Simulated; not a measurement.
**The polar orthorhombic phase of HfO2 against guest size**

Cells of 16 cation and 32 anion sites of HfO2, atoms and cell relaxed at PBE from the phase named, static lattice at 0 K. Energies are per cation site over the monoclinic cell of the same make-up. Metal guests replace cations. A vacancy empties an O site next to the guests. Where both kinds of O site were run, the lower is taken. These are ordered model cells; other placings weren't searched.

Plane-wave PAW runs of the program, PBE at 420 eV, without spin–orbit coupling or a Hubbard term. No spin polarisation.

Radii are Shannon's six-fold crystal radii of the formal state, as pymatgen tabulates them.

This series is shown because its other rows lie near a line; not every series does.

```
cell                           radius (Å)  energy over monoclinic (meV)
-----------------------------  ----------  ----------------------------
with one Mg and one O vacancy        0.86                            75
with one Zn and one O vacancy        0.88                            71
with one Ca and one O vacancy        1.14                            56
with one Sr and one O vacancy        1.32                             ?
with one Ba and one O vacancy        1.49                            37
```

Fit a straight line to the 4 rows with values and predict the withheld one.

The means are 1.092 Å and 59.8 meV; Σ(x − x̄)(y − ȳ) = -15.16 and Σ(x − x̄)² = 0.2595, so the slope is -58.4 meV per Å, and the rows scatter about the line by 1.2 meV (root mean square). At 1.32 the line gives 59.8 + (-58.4) × (0.228) = 46 meV. The run itself gave 33 meV, -13 meV from the line.
